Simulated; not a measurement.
**One system, several functionals: LiH (rock salt), {100} plane, cut in the gap of 2.00 Å between HLi and HLi layers, slip along 1/2<110>**

Plane waves (420 eV; r2SCAN 500 eV), PAW. Every level runs on PBE's geometry and lattice, references too; where a level's own lattice differs, its energies carry a bias. One fault in a tilted cell, atoms relaxed along the normal alone, height held. The relaxation kept the symmetry of its start, so a lower minimum of less symmetry isn't excluded. Γ-centred 9×9×2 mesh, Fermi-Dirac smearing of 0.05 eV. No spin-orbit coupling.

```csv
level,"highest fault energy of the shifts 1/6, 1/3, 1/2 and 2/3 (J/m²)",pressure of the bulk reference at PBE's lattice (GPa),cost of a single point against PBEsol's (rough)
LDA,0.71,-2.7,1.0
PBEsol,0.75,-0.7,1
PBE,0.75,0.0,like PBEsol
r2SCAN,0.79,0.0,2
```
